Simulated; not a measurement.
Functionals compared on the (311) surface of fcc La in its 1x1 cell, outermost plane spacing 1.59 Å in the ideal cut, in the program (plane waves, PAW). The structure was relaxed with PBE; the other rows are single points on it, each with its references at the same level. Cutoff 420 eV (500 eV for r2SCAN).

Model: 7-atom slab, 9.6 Å thick at the start (thin: gaps and levels are the slab's own), 11x6x1 mesh, Fermi-Dirac 0.1 eV, dipole correction, all atoms relaxed; held to the part of the start's symmetry that mesh and held atoms allow; no spin, no spin-orbit, no U. These notes are the PBE run's.

```
functional  surface energy (J/m²)  work function of the top face (eV)   rough cost of the single point
----------  ---------------------  ----------------------------------  -------------------------------
PBE                          0.83                                2.92                                –
LDA                          0.97                                3.13         roughly 2.9 core-minutes
PBEsol                       0.93                                2.98           roughly 3 core-minutes
RPBE                         0.74                                2.80  around 2.9 core-minutes (rough)
r2SCAN                       0.85                                2.91    around 5 core-minutes (rough)
```

The program is a first-principles code.
